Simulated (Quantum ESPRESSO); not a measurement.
Worked example: self-consistent single point of a (001) slab of Hf (cut from a parent of space group no. 194; 4 atoms in the cell) in Quantum ESPRESSO.

Level of theory: PBE, SSSP 1.1.2 efficiency (PBE) pseudopotentials (plane waves; Quantum ESPRESSO).

The change in words: atoms moved at random. Reference geometry:
```
Hf
1.0
    3.24250     0.00000     0.00000
   -1.62125     2.80809     0.00000
    0.00000     0.00000    19.56760
Hf
4
Direct
  0.33333   0.66667   0.30663
  0.66667   0.33333   0.43554
  0.33333   0.66667   0.56446
  0.66667   0.33333   0.69337
```

Reference input (self-consistent single point, DFT, PBE, plane waves, SSSP 1.1.2 efficiency (PBE) pseudopotentials): ecutwfc = 60 Ry; occupations = smearing; smearing = gauss; degauss = 0.0036749 Ry; potentials = {Hf: Hf-sp.oncvpsp.upf}; K_POINTS = automatic 9 9 1 0 0 0; conv_thr = 1e-09 Ry; mixing_beta = 0.4. This run's input differs from it in these lines:

```diff
@@ -24,10 +24,10 @@
 CELL_PARAMETERS {bohr}
-   6.127437644     0.000000000     0.000000000
-  -3.063718822     5.306516660     0.000000000
+   6.127436959     0.000000000     0.000000000
+  -3.063718479     5.306517254     0.000000000
    0.000000000     0.000000000    36.977404916
 ATOMIC_POSITIONS {crystal}
-Hf    0.333333333    0.666666667    0.306629000
-Hf    0.666666667    0.333333333    0.435541000
-Hf    0.333333333    0.666666667    0.564459000
-Hf    0.666666667    0.333333333    0.693371000
+Hf    0.316833000    0.667817000    0.306847000
+Hf    0.674811000    0.330001000    0.437803000
+Hf    0.327814000    0.664825000    0.561667000
+Hf    0.680543000    0.337357000    0.693682000
 K_POINTS {automatic}
```

Output (repeated stretches shortened):

```
     Self-consistent Calculation

     iteration #  1     ecut=    60.00 Ry     beta= 0.40

     total energy              =    -449.53753886 Ry
     estimated scf accuracy    <       2.87294758 Ry

     iteration #  2     ecut=    60.00 Ry     beta= 0.40

     total energy              =    -448.19866982 Ry
     estimated scf accuracy    <      90.03378382 Ry

     iteration #  3     ecut=    60.00 Ry     beta= 0.40

     total energy              =    -450.84395661 Ry
     estimated scf accuracy    <      21.54287557 Ry

   [... 17 blocks of this kind left out ...]

     iteration # 21     ecut=    60.00 Ry     beta= 0.40

     total energy              =    -451.15631804 Ry
     estimated scf accuracy    <          1.7E-09 Ry

     iteration # 22     ecut=    60.00 Ry     beta= 0.40
     End of self-consistent calculation

     the Fermi energy is     5.3453 ev

!    total energy              =    -451.15631804 Ry
     estimated scf accuracy    <          3.2E-10 Ry
     smearing contrib. (-TS)   =      -0.00069941 Ry
     internal energy E=F+TS    =    -451.15561863 Ry

     convergence has been achieved in  22 iterations

     Forces acting on atoms (cartesian axes, Ry/au):

     atom    1 type  1   force =     0.00432338   -0.00043277    0.02813059
     atom    2 type  1   force =    -0.00587205    0.00055161   -0.04994646
     atom    3 type  1   force =     0.00407652    0.00085227    0.05213713
     atom    4 type  1   force =    -0.00252785   -0.00097111   -0.03032126

     Total force =     0.083678     Total SCF correction =     0.000062

          total   stress  (Ry/bohr**3)                   (kbar)     P=      -29.90
  -0.00022844   0.00001694  -0.00002178          -33.61        2.49       -3.20
   0.00001694  -0.00022782  -0.00000265            2.49      -33.51       -0.39
  -0.00002178  -0.00000265  -0.00015359           -3.20       -0.39      -22.59

   JOB DONE.
```

The run converged in 22 iterations. Against the reference run the free energy goes up by 29.7 meV/atom and the largest force goes from 0.901 to 1.345 eV/Å.

The starting cell comes from a database of computed structures (which also holds hypothetical and non-ambient phases and stackings), without a prior relaxation at this level. The slab is cut from that crystal, and its faces are unrelaxed. Its lattice was rescaled in the plane by a random factor within 2.5 % of one. For this run, on top of that: atoms moved at random. Forces in this geometry exceed 1 eV/Å.

Cost on one core of a shared machine: roughly 4 min.
